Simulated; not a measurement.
# TlGaTe2: element substitutions

Consider TlGaTe2 (space group I4/mcm, No. 140).

```
CELL_PARAMETERS angstrom
     -4.17495     4.17495     3.38358
      4.17495    -4.17495     3.38358
      4.17495     4.17495    -3.38358
ATOMIC_POSITIONS crystal
  Tl 0.25000 0.25000 0.00000
  Tl 0.75000 0.75000 0.00000
  Ga 0.75000 0.25000 0.50000
  Ga 0.25000 0.75000 0.50000
  Te 0.67323 0.17323 0.84647
  Te 0.32677 0.82677 0.15353
  Te 0.17323 0.32677 0.50000
  Te 0.82677 0.67323 0.50000
```

Each row replaces one element on all its sites; cell and atoms are relaxed.

All numbers come from PBEsol, spin-orbit coupling left out, earlier PAW set.

| variant | lattice parameter a | c/a ratio | band gap |
|---|---|---|---|
| base | 8.350 Å | 0.810 | 0.24 eV |
| Tl → In | ___ | 0.812 | zero |
| Tl → Cd | 7.925 Å | ___ | zero |
| Te → Se | 7.954 Å | 0.803 | 0.26 eV |

Q: What belongs in the blanks?

A: 
- Tl → In, lattice parameter a: 8.240 Å
- Tl → Cd, c/a ratio: 0.848

Spin-orbit coupling, missing from the scalar runs, can matter with Te and Tl. Whether these cells are dynamically stable was not tested. As relaxed here, CdGaTe2 is a hypothetical phase, not in the database extracts checked. For InGaTe2 and TlGaSe2 in this form, whether it has been made was not checked. The final runs are not spin-polarised. A zero or small gap of InGaTe2, TlGaTe2 and TlGaSe2 can be the functional's error rather than a property of the material.
